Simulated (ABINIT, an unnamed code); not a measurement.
An unnamed-code input for a self-consistent single point of Ca₃ZnSe₄ (P-43m, 8 atoms in the cell) (DFT, LDA (PW92)+U, plane waves, PAW files made with PBE):

Unnamed-code input:
```yaml
crystal:
  lattice:
    - [6.332052, 0.000000, 0.000000]
    - [0.000000, 6.332052, 0.000000]
    - [0.000000, 0.000000, 6.332052]
  atoms:
    - { symbol: Ca, position: [0.000000, 0.500000, 0.500000] }
    - { symbol: Ca, position: [0.500000, 0.000000, 0.500000] }
    - { symbol: Ca, position: [0.500000, 0.500000, 0.000000] }
    - { symbol: Zn, position: [0.000000, 0.000000, 0.000000] }
    - { symbol: Se, position: [0.769910, 0.769910, 0.230090] }
    - { symbol: Se, position: [0.769910, 0.230090, 0.769910] }
    - { symbol: Se, position: [0.230090, 0.230090, 0.230090] }
    - { symbol: Se, position: [0.230090, 0.769910, 0.769910] }
kpoints:
  mp_grid: { grid: [3, 3, 3] }
hamiltonian:
  xc: lda
  pseudopotentials: { paw: { folder: ./paw }, kind: paw }
  hubbard:
    sites:
      - { species: Zn, l: d, u_eff: 6.0 }
    projectors: ortho-atomic
scf:
  occupations: { method: fixed }
output:
  forces: true
  eigenvalues: true
  stress: true
```

Give the ABINIT input for the same structure, mesh, smearing and functional.

One input that does it (others would too):

```
# Ca3ZnSe4, JTH v2.0 LDA PAW
pp_dirpath "./"
pseudos "Ca.LDA_PW-JTH.xml, Zn.LDA_PW-JTH.xml, Se.LDA_PW-JTH.xml"
acell 3*1.0
rprim
        11.9658440869    0.0000000000    0.0000000000
         0.0000000000   11.9658440869    0.0000000000
         0.0000000000    0.0000000000   11.9658440869
natom 8
ntypat 3
znucl 20 30 34
typat 1 1 1 2 3 3 3 3
xcart
         0.0000000000    3.1660260000    3.1660260000
         3.1660260000    0.0000000000    3.1660260000
         3.1660260000    3.1660260000    0.0000000000
         0.0000000000    0.0000000000    0.0000000000
         4.8751101553    4.8751101553    1.4569418447
         4.8751101553    1.4569418447    4.8751101553
         1.4569418447    1.4569418447    1.4569418447
         1.4569418447    4.8751101553    4.8751101553
      Angstrom
ecut 30
pawecutdg 60
pawxcdev 0
usepawu 1
lpawu -1 2 -1
upawu 0 6 0 eV
jpawu 0 0 0 eV
occopt 1
nband 36
kptopt 1
ngkpt 3 3 3
nshiftk 1
shiftk 0 0 0
nstep 50
tolvrs 1.0e-12
prtwf 0
prtden 0
prtvol 1
enunit 1
```

Basis, cutoffs, solver keys and any potentials are the target program's own. This input uses DFT, LDA (PW92)+U, plane waves, PAW (JTH v2.0 LDA PAW). The +U term isn't strictly the same: the unnamed-code input applies U to orthogonalised atomic orbitals, ABINIT to the d occupations inside the PAW spheres, so the same U can act with different strength.

The starting cell comes from a database of computed structures (which also holds hypothetical and non-ambient phases and stackings), without a prior relaxation at this level. Its lattice was rescaled by a random factor within 2.5 % of one.
